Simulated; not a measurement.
Abridged output:

```
Relaxation: its limit of steps is 45 (relax.max_steps)
Pseudopotential: N, paw, valence charge 5
Pseudopotential: Zr, paw, valence charge 12
Crystal: 7 atoms, lattice volume = 96.481 Å³
Basis set: ecut = 500 eV, 2469 PW (Γ), exchange–correlation on 144×144×144 points (64 copies of the dense FFT grid, shifted against one another)
Bands: 39, of which v1, the nominal top of the filled ones, is band 32 counted from 1 (31 counted from 0)
Symmetry: 1 space group operations
k-points: 172 of 343 (time reversal used)
Functional: x = r2scan, c = r2scan; τ floored in thin density (d = 2e-4 eV/Å³)
SCF iter   1: F=—  HF=-17945.824881 eV  |F-HF|=—  |Δ(HF+E_count)|=         —  Δρ=4.20e-2  dr2=2.80e0  dr2_τ=4.13e-1  ethr=3.10e-3  ⟨swp⟩=5.6  Hψ=24388  notcnv=0
SCF iter   2: F=—  HF=-17945.999405 eV  |F-HF|=—  |Δ(HF+E_count)|=   1.75e-1  Δρ=2.70e-2  dr2=1.00e0  dr2_τ=3.89e-2  ethr=3.10e-3  ⟨swp⟩=2.5  Hψ=10922  notcnv=0  defer=246
SCF 1 converged in 11 iterations: F = -17946.021029 eV  dr2 = 3.64e-10
relax step   1: F+E_penalty+E_count = -17946.02102858 eV  Δ(F+E_penalty+E_count) = +0.000e0 eV  max|allowed force component| = 6.120e-1 eV/Å  Δτ_max = 0.0000 Å  (11 SCF iters, accepted)
Crystal: 7 atoms, lattice volume = 96.481 Å³
SCF iter   1: F=—  HF=-17945.349104 eV  |F-HF|=—  |Δ(HF+E_count)|=         —  Δρ=1.23e-2  dr2=2.47e-1  dr2_τ=2.11e0  ethr=3.86e-4  ⟨swp⟩=1.4  Hψ=26442  notcnv=0  defer=177
SCF iter   2: F=—  HF=-17945.929948 eV  |F-HF|=—  |Δ(HF+E_count)|=   5.81e-1  Δρ=7.05e-3  dr2=6.92e-2  dr2_τ=1.81e-3  ethr=3.86e-4  ⟨swp⟩=2.4  Hψ=13006  notcnv=0  defer=177
SCF 2 converged in 11 iterations: F = -17945.924913 eV  dr2 = 5.14e-10
relax step   2: F+E_penalty+E_count = -17945.92491252 eV  Δ(F+E_penalty+E_count) = +9.612e-2 eV  max|allowed force component| = 1.008e0 eV/Å  Δτ_max = 0.1361 Å  (11 SCF iters, rejected (line search))
Crystal: 7 atoms, lattice volume = 96.481 Å³
SCF iter   1: F=—  HF=-17945.724997 eV  |F-HF|=—  |Δ(HF+E_count)|=         —  Δρ=8.63e-3  dr2=9.42e-2  dr2_τ=1.16e0  ethr=2.23e-3  ⟨swp⟩=4.4  Hψ=16265  notcnv=0  defer=100
SCF iter   2: F=—  HF=-17946.092847 eV  |F-HF|=—  |Δ(HF+E_count)|=   3.68e-1  Δρ=5.05e-3  dr2=2.87e-2  dr2_τ=8.50e-4  ethr=1.50e-4  ⟨swp⟩=2.2  Hψ=14486  notcnv=0  defer=181
SCF 3 converged in 11 iterations: F = -17946.092087 eV  dr2 = 2.39e-10
relax step   3: F+E_penalty+E_count = -17946.09208745 eV  Δ(F+E_penalty+E_count) = -7.106e-2 eV  max|allowed force component| = 1.139e-2 eV/Å  Δτ_max = 0.0428 Å  (11 SCF iters, accepted)
Crystal: 7 atoms, lattice volume = 96.481 Å³
[...]
E sigma→0 (E₀):  -17946.066732 eV
Entropy (-TS):   -0.050711 eV (-7.244 meV/atom)
Fermi energy:    16.418995 eV
--- Forces (eV/Å), atoms counted from 1 ---
  atom   1  N     -0.00046340    -0.00791237    -0.00328906
  atom   2  N      0.00184385     0.00604748     0.00135175
  atom   3  N     -0.00046181    -0.01138829     0.00252045
  atom   4  Zr    -0.00080060     0.00317075     0.00120748
  atom   5  Zr     0.00021368    -0.00125136    -0.00343415
  atom   6  Zr    -0.00287336     0.00928332     0.00141856
  atom   7  Zr     0.00242550     0.00207973     0.00026550
--- Stress (GPa, compression-positive) ---
        0.042350      -0.000019       0.000002
       -0.000019       0.042405       0.000144
        0.000002       0.000144       0.042355
  P = ⅓ Tr σ = 0.0424 GPa (0.424 kbar)
--- Relaxed structure (3 steps of the walk, 2 accepted, 0 SCFs on fresh bases) ---
  atoms:
    - { symbol: N, position: [0.4982051257864639, -0.00039129633952613633, 0.49981053003311987] }
    - { symbol: N, position: [0.49826988710381637, 0.4994553568792406, -0.0006912122962651738] }
    - { symbol: N, position: [-0.0017763750011731256, 0.49942452852858593, 0.49990148526202705] }
    - { symbol: Zr, position: [0.4982155345828802, 0.49951573987959236, 0.49945840163163163] }
    - { symbol: Zr, position: [-0.0017542814664723214, 0.49961795858402275, -0.0003497669678061278] }
    - { symbol: Zr, position: [-0.0018101757968623778, -0.0005218000137329514, 0.49926673622005624] }
    - { symbol: Zr, position: [0.4982826008913474, -0.0004994372181825519, -0.00041501588276357597] }
```

### Question
What was computed, and what are the main results?

### Answer
Zr4N3, 7 atoms in the cell, with r2SCAN, no SOC, earlier PAW set. The last SCF converged to F = -17946.092087 eV, or -2563.7274 eV per atom, at a pressure of 0.04 GPa. The total energy compares only with runs of the same code, potentials and settings.

In so small a cell the defect repeats every few ångströms: this is an ordered compound, not a dilute defect. The final runs are not spin-polarised. The cell was made from ZrN in the rock salt structure (space group Fm-3m, No. 225) by this change: N vacancy. The defect cell is not spin-polarised.

Keys are those of the program.
